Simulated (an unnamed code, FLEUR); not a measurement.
A FLEUR input for a self-consistent single point of Pt3W (I4/mmm, 4 atoms in the cell) (DFT, PBEsol, all-electron FLAPW (FLEUR), scalar-relativistic valence):

Input of the input generator:

```
Pt3W crystal
&input film=f /
-0.3998218828 0.3998218828 0.8247938676
0.3998218828 -0.3998218828 0.8247938676
0.3998218828 0.3998218828 -0.8247938676
9.0224851908
1.0 1.0 1.0

4
78 0.7500000000 0.2500000000 0.5000000000
78 0.2500000000 0.7500000000 0.5000000000
78 0.5000000000 0.5000000000 0.0000000000
74 0.0000000000 0.0000000000 0.0000000000

&comp jspins=1 /
&exco xctyp='PBEs' /
&kpt div1=8 div2=8 div3=8 gamma=t /
&end /
```

```xml
<?xml version="1.0" encoding="UTF-8" standalone="no"?>
<fleurInput fleurInputVersion="0.39">
   <comment>
      Pt3W crystal                                                                                        
   </comment>
   <calculationSetup>
      <cutoffs Kmax="4.1" Gmax="14.3" GmaxXC="14.3" numbands="0"/>
      <scfLoop itmax="80" minDistance="0.00001" maxIterBroyd="40" imix="Anderson" alpha="0.05" precondParam="0.0" spinf="2.0"/>
      <coreElectrons ctail="T" frcor="F" kcrel="0" coretail_lmax="0"/>
      <xcFunctional name="PBEs" relativisticCorrections="F"/>
      <magnetism jspins="1"/>
      <soc l_soc="F" theta="0.0" phi="0.0" spav="F"/>
      <expertModes spex="0" secvar="F"/>
      <geometryOptimization l_f="T" forcealpha="1.0" forcemix="BFGS" epsdisp="0.00001" epsforce="0.00001"/>
      <ldaU l_linMix="F" mixParam="0.05" spinf="1.0"/>
   </calculationSetup>
   <cell>
      <bzIntegration valenceElectrons="62.0" mode="hist" fermiSmearingEnergy="0.00367493">
         <kPointListSelection listName="default-1"/>
         <!-- k-points included here -->
         <xi:include xmlns:xi="http://www.w3.org/2001/XInclude" href="kpts.xml"> </xi:include>
      </bzIntegration>
      <!-- symmetry operations included here -->
      <xi:include xmlns:xi="http://www.w3.org/2001/XInclude" href="sym.xml"> </xi:include>
      <bulkLattice scale="1.0">
         <bravaisMatrix>
            <row-1>   -3.6073870165207729     3.6073870165207729     7.4416904558836547</row-1>
            <row-2>    3.6073870165207729    -3.6073870165207729     7.4416904558836547</row-2>
            <row-3>    3.6073870165207729     3.6073870165207729    -7.4416904558836547</row-3>
         </bravaisMatrix>
      </bulkLattice>
   </cell>
   <atomSpecies>
      <species name="Platinum (Pt)" element="Pt" atomicNumber="78">
         <mtSphere radius="2.38" gridPoints="839" logIncrement="0.016"/>
         <atomicCutoffs lmax="10" lnonsphr="8"/>
         <electronConfig flipSpins="F">
            <coreConfig>(1s1/2) (2s1/2) (2p1/2) (2p3/2) (3s1/2) (3p1/2) (3p3/2) (4s1/2) (3d3/2) (3d5/2) (4p1/2) (4p3/2) (5s1/2) (4d3/2) (4d5/2) (4f5/2) (4f7/2)</coreConfig>
            <valenceConfig>(5p1/2) (5p3/2) (6s1/2) (5d3/2) (5d5/2)</valenceConfig>
            <stateOccupation state="(6s1/2)" spinUp="0.5" spinDown="0.5"/>
            <stateOccupation state="(5d3/2)" spinUp="1.8" spinDown="1.8"/>
            <stateOccupation state="(5d5/2)" spinUp="2.7" spinDown="2.7"/>
         </electronConfig>
         <energyParameters s="6" p="6" d="5" f="5"/>
         <lo type="SCLO" l="1" n="5" eDeriv="0"/>
      </species>
      <species name="Tungsten (W)" element="W" atomicNumber="74">
         <mtSphere radius="2.38" gridPoints="839" logIncrement="0.016"/>
         <atomicCutoffs lmax="10" lnonsphr="8"/>
         <electronConfig flipSpins="F">
            <coreConfig>(1s1/2) (2s1/2) (2p1/2) (2p3/2) (3s1/2) (3p1/2) (3p3/2) (4s1/2) (3d3/2) (3d5/2) (4p1/2) (4p3/2) (4d3/2) (4d5/2) (4f5/2) (4f7/2)</coreConfig>
            <valenceConfig>(5s1/2) (5p1/2) (5p3/2) (6s1/2) (5d3/2) (5d5/2)</valenceConfig>
            <stateOccupation state="(5d3/2)" spinUp="0.8" spinDown="0.8"/>
            <stateOccupation state="(5d5/2)" spinUp="1.2" spinDown="1.2"/>
         </electronConfig>
         <energyParameters s="6" p="6" d="5" f="5"/>
         <lo type="SCLO" l="0" n="5" eDeriv="0"/>
         <lo type="SCLO" l="1" n="5" eDeriv="0"/>
      </species>
   </atomSpecies>
   <atomGroups>
      <atomGroup species="Platinum (Pt)">
         <relPos label="                   1">-1.000/4.000 1.000/4.000 1.000/2.000</relPos>
         <relPos label="                   2">1.000/4.000 -1.000/4.000 1.000/2.000</relPos>
         <force calculate="T" relaxXYZ="TTT"/>
      </atomGroup>
      <atomGroup species="Platinum (Pt)">
         <relPos label="                   3">1.000/2.000 1.000/2.000 .0000000000</relPos>
         <force calculate="T" relaxXYZ="TTT"/>
      </atomGroup>
      <atomGroup species="Tungsten (W)">
         <relPos label="                   4">.0000000000 .0000000000 .0000000000</relPos>
         <force calculate="T" relaxXYZ="TTT"/>
      </atomGroup>
   </atomGroups>
   <output dos="F" band="F" slice="F">
      <checks vchk="F" cdinf="F"/>
      <bandDOS minEnergy="-.5*Htr" maxEnergy="0.5*Htr" sigma="0.015" storeEVData="T"/>
      <vacuumDOS vacdos="F" integ="F" star="F" nstars="0" locx1="0.0" locy1="0.0" locx2="0.0" locy2="0.0" nstm="0" tworkf="0.0"/>
      <unfoldingBand unfoldBand="F" supercellX="1" supercellY="1" supercellZ="1"/>
      <plotting iplot="0" polar="F">
         <plot TwoD="T" vec1="  1.0  0.0  0.0" vec2="  0.0  1.0  0.0" vec3="  0.0  0.0  1.0" zero="  0.0  0.0  0.0" file="plot"/>
      </plotting>
      <chargeDensitySlicing numkpt="0" minEigenval="0.0" maxEigenval="0.0" nnne="0" pallst="F"/>
      <specialOutput eonly="F"/>
      <magneticCircularDichroism mcd="F" energyLo="-10.0" energyUp="0.0"/>
   </output>
  <!-- We include the file relax.xml here to enable relaxations (see documentation) -->
  <xi:include xmlns:xi="http://www.w3.org/2001/XInclude" href="relax.xml"> <xi:fallback/> </xi:include>
</fleurInput>
```

### Question
Translate this input to the unnamed code.

### Answer
This is the input that was run; spellings and numerical settings could be chosen otherwise.

Unnamed-code input:
```yaml
# Pt3W
crystal:
  lattice:
    - [-1.908947, 1.908947, 3.937973]
    - [1.908947, -1.908947, 3.937973]
    - [1.908947, 1.908947, -3.937973]
  atoms:
    - { symbol: Pt, position: [0.750000, 0.250000, 0.500000] }
    - { symbol: Pt, position: [0.250000, 0.750000, 0.500000] }
    - { symbol: Pt, position: [0.500000, 0.500000, 0.000000] }
    - { symbol: W, position: [0.000000, 0.000000, 0.000000] }
basis:
  ecutwfc: 420.0
kpoints:
  mp_grid: { grid: [8, 8, 8] }
hamiltonian:
  xc: pbesol
  pseudopotentials: { paw: { folder: ./paw }, kind: paw }
scf:
  occupations: { method: fermi_dirac, width: 0.1 }
output:
  forces: true
  eigenvalues: true
  stress: true
```

Basis settings and potentials, where a program has them, do not carry over. This input uses DFT, PBEsol, plane waves, PAW files made with PBE.

The starting cell comes from a database of computed structures (which also holds hypothetical and non-ambient phases and stackings), without a prior relaxation at this level. For this run, on top of that: lattice scaled by 0.98.
